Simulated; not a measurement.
Pt: response to strain

Consider Pt in the fcc (Cu type) structure (space group Fm-3m, No. 225; a = 3.972 Å; relaxed with 0.1 eV smearing). Axes: x, y, z lie along the cube axes.

Strains are applied to the cell and any free atomic positions relax; under biaxial strain the out-of-plane vector relaxes too; under stress the whole cell relaxes.

Levels (PAW): PBE (420 eV, scalar-relativistic without spin-orbit coupling); r2SCAN (500 eV, no spin-orbit coupling); PBE+SOC (420 eV, noncollinear with spin-orbit coupling).

Pressures by level, all at the geometries relaxed with PBE:

```csv
case,PBE,r2SCAN,PBE+SOC
base,0.0 GPa,-5.8 GPa,0.3 GPa
"biaxial strain −4.02 %, plane normal [001], relaxed out of plane",8.3 GPa,2.3 GPa,8.6 GPa
"biaxial strain −2.48 %, plane normal [111], relaxed out of plane",6.2 GPa,___,6.5 GPa
isotropic strain +2.20 %,-13.4 GPa,-18.7 GPa,-13.0 GPa
tensor shear ε_xz = −3.25 %,1.1 GPa,-4.7 GPa,1.4 GPa
"uniaxial stress, 3 GPa tension along x",-1.0 GPa,___,-0.6 GPa
```

Problem. What belongs in the blanks?

Solution. 
- biaxial strain −2.48 %, plane normal [111], relaxed out of plane, r2SCAN: 0.2 GPa
- uniaxial stress, 3 GPa tension along x, r2SCAN: -6.8 GPa

Single points use the geometry relaxed with PBE. Their cutoffs differ, which shifts pressures a little. Differences between runs with and without spin-orbit coupling are approximate. Stability under load was not tested beyond the relaxation. The runs without spin-orbit coupling are not spin-polarised. Pt lies near a magnetic instability that expansion can trigger; it was not tested.
